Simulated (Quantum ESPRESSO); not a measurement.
# Quantum ESPRESSO run on GaN (F-43m, 2 atoms in the cell): self-consistent single point

Method of the run: PBE, SSSP 1.1.2 efficiency (PBE) pseudopotentials (plane waves; Quantum ESPRESSO).

This input was run:

```fortran
&CONTROL
    calculation = 'scf',
    prefix = 'scf',
    outdir = './tmp/',
    pseudo_dir = './',
    tprnfor = .true.,
    tstress = .true.,
/
&SYSTEM
    ibrav = 0,
    nat = 2,
    ntyp = 2,
    ecutwfc = 70,
    ecutrho = 560,
    occupations = 'smearing',
    smearing = 'fermi-dirac',
    degauss = 0.00147,
/
&ELECTRONS
    conv_thr = 1.0d-10,
    mixing_beta = 0.3,
/
ATOMIC_SPECIES
Ga    69.7230  Ga.pbe-dn-kjpaw_psl.1.0.0.UPF
N     14.0070  N.pbe-n-radius_5.UPF
CELL_PARAMETERS {angstrom}
   0.0000000000     2.2487000000     2.2487000000
   2.2487000000     0.0000000000     2.2487000000
   2.2487000000     2.2487000000     0.0000000000
ATOMIC_POSITIONS {crystal}
Ga    0.0000000000    0.0000000000    0.0000000000
N     0.2500000000    0.2500000000    0.2500000000
K_POINTS {automatic}
8 8 8  0 0 0
```

The program printed (abridged):

```
     file Ga.pbe-dn-kjpaw_psl.1.0.0.UPF: wavefunction(s)  4S renormalized
     Message from routine setup:
     using ibrav=0 with symmetry is DISCOURAGED, use correct ibrav instead
     G-vector sticks info
     --------------------
     sticks:   dense  smooth     PW     G-vecs:    dense   smooth      PW
     Sum        1393     691    211                34333    12051    2085

     bravais-lattice index     =            0
     lattice parameter (alat)  =       6.0096  a.u.
     unit-cell volume          =     153.4692 (a.u.)^3
     number of atoms/cell      =            2
     number of atomic types    =            2
     number of electrons       =        18.00
     number of Kohn-Sham states=           13
     kinetic-energy cutoff     =      70.0000  Ry
     charge density cutoff     =     560.0000  Ry
     scf convergence threshold =      1.0E-10
     mixing beta               =       0.3000
     number of iterations used =            8  plain     mixing
     Exchange-correlation= PBE
                           (   1   4   3   4   0   0   0)

     crystal axes: (cart. coord. in units of alat)
               a(1) = (   0.000000   0.707107   0.707107 )
               a(2) = (   0.707107   0.000000   0.707107 )
               a(3) = (   0.707107   0.707107   0.000000 )

     reciprocal axes: (cart. coord. in units 2 pi/alat)
               b(1) = ( -0.707107  0.707107  0.707107 )
               b(2) = (  0.707107 -0.707107  0.707107 )
               b(3) = (  0.707107  0.707107 -0.707107 )

     ./Ga.pbe-dn-kjpaw_psl.1.0.0.UPF
     Pseudo is Projector augmented-wave + core cor, Zval = 13.0
     Shape of augmentation charge: PSQ
     Using radial grid of 1205 points,  6 beta functions with:
     Q(r) pseudized with 0 coefficients

     ./N.pbe-n-radius_5.UPF
     Pseudo is Ultrasoft + core correction, Zval =  5.0
     Using radial grid of 1085 points,  4 beta functions with:
     Q(r) pseudized with 0 coefficients

     atomic species   valence    mass     pseudopotential
     Ga               13.00    69.72300     Ga( 1.00)
     N                 5.00    14.00700     N ( 1.00)

     24 Sym. Ops. (no inversion) found

   Cartesian axes

     site n.     atom                  positions (alat units)
         1        Ga     tau(   1) = (   0.0000000   0.0000000   0.0000000  )
         2        N      tau(   2) = (   0.3535534   0.3535534   0.3535534  )

     number of k points=    29  Fermi-Dirac smearing, width (Ry)=  0.0015
                       cart. coord. in units 2pi/alat
        k(    1) = (   0.0000000   0.0000000   0.0000000), wk =   0.0039062
        k(    2) = (   0.0883883   0.0883883  -0.0883883), wk =   0.0312500
        k(    3) = (   0.1767767   0.1767767  -0.1767767), wk =   0.0312500
   [... 26 lines left out ...]

     Dense  grid:    34333 G-vectors     FFT dimensions: (  45,  45,  45)

     Smooth grid:    12051 G-vectors     FFT dimensions: (  36,  36,  36)

     Initial potential from superposition of free atoms

     starting charge      17.9970, renormalised to      18.0000

     Self-consistent Calculation

     iteration #  1     ecut=    70.00 Ry     beta= 0.30
     Davidson diagonalization with overlap
     ethr =  1.00E-02,  avg # of iterations =  3.8

     total energy              =    -297.98725600 Ry
     estimated scf accuracy    <       0.55364508 Ry

     iteration #  2     ecut=    70.00 Ry     beta= 0.30
     Davidson diagonalization with overlap
     ethr =  3.08E-03,  avg # of iterations =  3.1

     total energy              =    -298.09556170 Ry
     estimated scf accuracy    <       0.02068501 Ry

     iteration #  3     ecut=    70.00 Ry     beta= 0.30
     Davidson diagonalization with overlap
     c_bands:  2 eigenvalues not converged
     c_bands:  1 eigenvalues not converged
     c_bands:  1 eigenvalues not converged
     ethr =  1.15E-04,  avg # of iterations = 13.5

     total energy              =    -298.18148683 Ry
     estimated scf accuracy    <       0.03284461 Ry

   [... 20 blocks of this kind left out ...]

     iteration # 24     ecut=    70.00 Ry     beta= 0.30
     Davidson diagonalization with overlap
     ethr =  1.21E-12,  avg # of iterations =  1.1

     total energy              =    -298.18325889 Ry
     estimated scf accuracy    <          2.4E-10 Ry

     iteration # 25     ecut=    70.00 Ry     beta= 0.30
     Davidson diagonalization with overlap
     ethr =  1.21E-12,  avg # of iterations =  1.0

     End of self-consistent calculation

          k = 0.0000 0.0000 0.0000 (  1471 PWs)   bands (ev):

    -6.2206  -3.7186  -3.7186  -3.7186  -3.3957  -3.3957   9.7642   9.7642
     9.7642  11.5530  20.1133  20.1133  20.1133

          k = 0.0884 0.0884-0.0884 (  1501 PWs)   bands (ev):

    -6.0518  -3.6978  -3.6978  -3.6540  -3.3973  -3.3973   8.2393   9.6007
     9.6007  12.6946  19.4102  20.3521  20.3521

   [... 27 blocks of this kind left out ...]

     the Fermi energy is    10.6836 ev

!    total energy              =    -298.18325889 Ry
     estimated scf accuracy    <          2.8E-12 Ry
     smearing contrib. (-TS)   =       0.00000000 Ry
     internal energy E=F+TS    =    -298.18325889 Ry

     The total energy is F=E-TS. E is the sum of the following terms:
     one-electron contribution =     -90.18530723 Ry
     hartree contribution      =      64.85923010 Ry
     xc contribution           =     -43.94238904 Ry
     ewald contribution        =    -116.92339774 Ry
     one-center paw contrib.   =    -111.99139498 Ry

     convergence has been achieved in  25 iterations

     Forces acting on atoms (cartesian axes, Ry/au):

     atom    1 type  1   force =     0.00000000    0.00000000   -0.00000000
     atom    2 type  2   force =    -0.00000000   -0.00000000    0.00000000

     Total force =     0.000000     Total SCF correction =     0.000000

          total   stress  (Ry/bohr**3)                   (kbar)     P=       57.86
   0.00039336   0.00000000   0.00000000           57.86        0.00        0.00
   0.00000000   0.00039336  -0.00000000            0.00       57.86       -0.00
   0.00000000  -0.00000000   0.00039336            0.00       -0.00       57.86

   JOB DONE.
```

The run converged in 25 iterations.

The starting cell has typed, rounded lattice constants, without a prior relaxation at this level. Its lattice was rescaled by up to half a per cent. With a pressure of about 6 GPa the cell is away from its equilibrium volume at this level.

Cost on one core of a shared machine: roughly 60 s.
